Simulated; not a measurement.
**fcc Al (1 1 1) on corundum (0 0 1), one O vacancy in the substrate at each interface (film strained to the substrate, faces as cut)**

A periodic stack without vacuum, fcc Al (1 1 1) on corundum (0 0 1), one O vacancy in the substrate at each interface (film strained to the substrate, faces as cut): substrate slab Al24O34, film Al24, surface cells [[-1, 1], [-1, -1]] and [[-3, 3], [-1, -1]], film strained by -2.9 and -2.9 %, faces Al/Al and Al/Al as cut (like faces can put a slab off its formula).

The start was prepared with a machine-learned potential, and the result is one local minimum, with the in-plane cell held and forces under 0.04 eV/Å; the film can end far from its bulk form.

All values below come from PBE (plane waves to 420 eV, PAW). Spin–orbit coupling is left out; the runs are not spin-polarised; PBE gaps are too small against experiment. Its k-point mesh 3×6×1, Fermi–Dirac width 0.05 eV.

- interface area: 40.1 Å²
- period: 25.18 Å
- gaps between the outermost planes at the two interfaces: 2.27 and 2.27 Å
- Al–Al contacts across the interfaces within 1.22 times the sum of covalent radii: 4, mean 2.65 Å

```yaml
crystal:
  lattice:
    - [8.32900, 0.00001, -0.00321]
    - [0.00001, 4.80867, 0.02900]
    - [1.37819, 2.15452, 25.19267]
  atoms:
    - { symbol: Al, position: [0.47996, 0.45051, 0.13343] }
    - { symbol: Al, position: [0.96245, 0.95938, 0.14223] }
    - { symbol: Al, position: [0.45898, 0.87626, 0.04819] }
    - { symbol: Al, position: [0.83223, 0.50949, 0.06232] }
    - { symbol: Al, position: [0.65304, 0.97786, 0.12599] }
    - { symbol: Al, position: [0.15556, 0.52399, 0.12691] }
    - { symbol: Al, position: [0.30358, 0.93254, 0.20809] }
    - { symbol: Al, position: [0.79775, 0.42311, 0.21013] }
    - { symbol: O, position: [0.64082, 0.67005, 0.08643] }
    - { symbol: O, position: [0.50090, 0.15493, 0.08859] }
    - { symbol: O, position: [0.99388, 0.68375, 0.09236] }
    - { symbol: O, position: [0.48590, 0.78458, 0.17651] }
    - { symbol: O, position: [0.99088, 0.29281, 0.17579] }
    - { symbol: O, position: [0.78915, 0.78719, 0.17785] }
    - { symbol: O, position: [0.28925, 0.29490, 0.17292] }
    - { symbol: O, position: [0.63622, 0.25414, 0.17663] }
    - { symbol: O, position: [0.13610, 0.77775, 0.17587] }
    - { symbol: O, position: [0.83829, 0.15714, 0.09414] }
    - { symbol: O, position: [0.33147, 0.62916, 0.08832] }
    - { symbol: Al, position: [0.27932, 0.87432, 0.31581] }
    - { symbol: Al, position: [0.77953, 0.37224, 0.31664] }
    - { symbol: Al, position: [0.62560, 0.91275, 0.22984] }
    - { symbol: Al, position: [0.12833, 0.41110, 0.23073] }
    - { symbol: Al, position: [0.45041, 0.38457, 0.29609] }
    - { symbol: Al, position: [0.95062, 0.88253, 0.29692] }
    - { symbol: Al, position: [0.60436, 0.84410, 0.38288] }
    - { symbol: Al, position: [0.10163, 0.34593, 0.38202] }
    - { symbol: O, position: [0.44085, 0.05445, 0.26263] }
    - { symbol: O, position: [0.94307, 0.55190, 0.26281] }
    - { symbol: O, position: [0.28887, 0.59325, 0.26244] }
    - { symbol: O, position: [0.78965, 0.09231, 0.26296] }
    - { symbol: O, position: [0.28684, 0.20491, 0.34994] }
    - { symbol: O, position: [0.78909, 0.70242, 0.35010] }
    - { symbol: O, position: [0.59286, 0.20394, 0.34880] }
    - { symbol: O, position: [0.09287, 0.70364, 0.34922] }
    - { symbol: O, position: [0.44028, 0.66452, 0.34980] }
    - { symbol: O, position: [0.94108, 0.16356, 0.35035] }
    - { symbol: O, position: [0.13708, 0.05332, 0.26353] }
    - { symbol: O, position: [0.63709, 0.55291, 0.26393] }
    - { symbol: Al, position: [0.57695, 0.77934, 0.48675] }
    - { symbol: Al, position: [0.07458, 0.23312, 0.48591] }
    - { symbol: Al, position: [0.43220, 0.33386, 0.40259] }
    - { symbol: Al, position: [0.92640, 0.82450, 0.40465] }
    - { symbol: Al, position: [0.26754, 0.79783, 0.47046] }
    - { symbol: Al, position: [0.75008, 0.30686, 0.47922] }
    - { symbol: Al, position: [0.39790, 0.24883, 0.55049] }
    - { symbol: Al, position: [0.77068, 0.88142, 0.56447] }
    - { symbol: O, position: [0.74399, 0.97227, 0.43625] }
    - { symbol: O, position: [0.23902, 0.46394, 0.43695] }
    - { symbol: O, position: [0.59384, 0.50280, 0.43609] }
    - { symbol: O, position: [0.09389, 0.97909, 0.43698] }
    - { symbol: O, position: [0.58899, 0.08699, 0.52640] }
    - { symbol: O, position: [0.39171, 0.60034, 0.51836] }
    - { symbol: O, position: [0.89829, 0.12830, 0.52430] }
    - { symbol: O, position: [0.23623, 0.07354, 0.52063] }
    - { symbol: O, position: [0.72899, 0.60193, 0.52424] }
    - { symbol: O, position: [0.44080, 0.96999, 0.43487] }
    - { symbol: O, position: [0.94074, 0.46218, 0.43979] }
    - { symbol: Al, position: [0.55516, 0.72494, 0.66063] }
    - { symbol: Al, position: [0.22177, 0.72615, 0.66442] }
    - { symbol: Al, position: [0.38927, 0.22893, 0.65451] }
    - { symbol: Al, position: [0.89142, 0.72505, 0.65791] }
    - { symbol: Al, position: [0.05473, 0.22506, 0.66386] }
    - { symbol: Al, position: [0.72197, 0.22522, 0.66191] }
    - { symbol: Al, position: [0.54093, 0.33774, 0.75747] }
    - { symbol: Al, position: [0.21001, 0.34090, 0.75770] }
    - { symbol: Al, position: [0.37681, 0.84475, 0.75748] }
    - { symbol: Al, position: [0.87416, 0.34122, 0.75903] }
    - { symbol: Al, position: [0.04158, 0.83861, 0.75912] }
    - { symbol: Al, position: [0.71005, 0.84041, 0.75402] }
    - { symbol: Al, position: [0.52373, 0.95787, 0.85931] }
    - { symbol: Al, position: [0.19317, 0.96032, 0.85372] }
    - { symbol: Al, position: [0.36007, 0.45835, 0.85372] }
    - { symbol: Al, position: [0.85750, 0.95590, 0.85434] }
    - { symbol: Al, position: [0.02432, 0.45858, 0.85536] }
    - { symbol: Al, position: [0.69370, 0.46126, 0.85598] }
    - { symbol: Al, position: [0.51231, 0.57144, 0.95157] }
    - { symbol: Al, position: [0.17866, 0.57188, 0.94899] }
    - { symbol: Al, position: [0.34264, 0.07267, 0.95545] }
    - { symbol: Al, position: [0.84511, 0.56713, 0.95815] }
    - { symbol: Al, position: [0.01241, 0.06990, 0.94800] }
    - { symbol: Al, position: [0.67914, 0.07187, 0.95226] }
```
